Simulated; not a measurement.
Hops of point defects in spinel MgAl2O4, each between lowest sites run for its defect: PBE bands (plane waves to 420 eV, PAW, climbing-image NEB) beside the CHGNet universal potential on its own band (it has no charge state). Static nuclei, no finite-size correction. The rows are a random draw from the bands that converged and passed our checks of state and shape. Saddle orders were checked for a part of the study's bands only and are not shown. Vacancies start on their lattice site; split forms were not set up. Charge states are imposed.

```json
[
 {"Row": "1", "Defect": "interstitial Cu, charge +1", "Route": "Cu moves farthest", "Hop (Å)": "2.11", "Cell and PBE mesh": "56 sites, Γ", "CHGNet k-points": "none", "PBE barrier x (eV)": "0.20", "CHGNet barrier y (eV)": "0.31"},
 {"Row": "2", "Defect": "interstitial Li, charge +1", "Route": "Li moves farthest", "Hop (Å)": "2.86", "Cell and PBE mesh": "56 sites, Γ", "CHGNet k-points": "none", "PBE barrier x (eV)": "0.51", "CHGNet barrier y (eV)": "0.46"},
 {"Row": "3", "Defect": "O vacancy, charge +2", "Route": "a nearby O jumps into the vacancy", "Hop (Å)": "2.85", "Cell and PBE mesh": "56 sites, Γ", "CHGNet k-points": "none", "PBE barrier x (eV)": "0.96", "CHGNet barrier y (eV)": "0.83"},
 {"Row": "4", "Defect": "interstitial Cu, charge +1", "Route": "Cu moves farthest", "Hop (Å)": "1.80", "Cell and PBE mesh": "56 sites, Γ", "CHGNet k-points": "none", "PBE barrier x (eV)": "0.20", "CHGNet barrier y (eV)": "0.27"},
 {"Row": "5", "Defect": "O vacancy, charge +2", "Route": "a nearby O jumps into the vacancy", "Hop (Å)": "2.30", "Cell and PBE mesh": "56 sites, Γ", "CHGNet k-points": "none", "PBE barrier x (eV)": "1.61", "CHGNet barrier y (eV)": "1.66"},
 {"Row": "6", "Defect": "interstitial Cu, charge +1", "Route": "Cu moves farthest", "Hop (Å)": "1.10", "Cell and PBE mesh": "56 sites, Γ", "CHGNet k-points": "none", "PBE barrier x (eV)": "0.19", "CHGNet barrier y (eV)": "0.23"},
 {"Row": "7", "Defect": "interstitial Al, charge +3", "Route": "Mg moves farthest", "Hop (Å)": "2.22", "Cell and PBE mesh": "56 sites, Γ", "CHGNet k-points": "none", "PBE barrier x (eV)": "0.85", "CHGNet barrier y (eV)": "?"}
]
```

### Question
Fit a straight line y = a x + b to rows 1 to 6, predict row 7, and compare with the computed value.

### Answer
Means: x̄ = 0.612, ȳ = 0.627 eV. Sums: Sxx = 1.645, Sxy = 1.564 eV². So a = Sxy/Sxx = 0.951 and b = ȳ − a x̄ = 0.045 eV, with a scatter of 0.09 eV about the line. Row 7: 0.951 × 0.85 + 0.045 ≈ 0.85 eV. The computed CHGNet value is 0.36 eV, -0.49 eV from the line, beyond the scatter. The line only summarises these rows of one host.
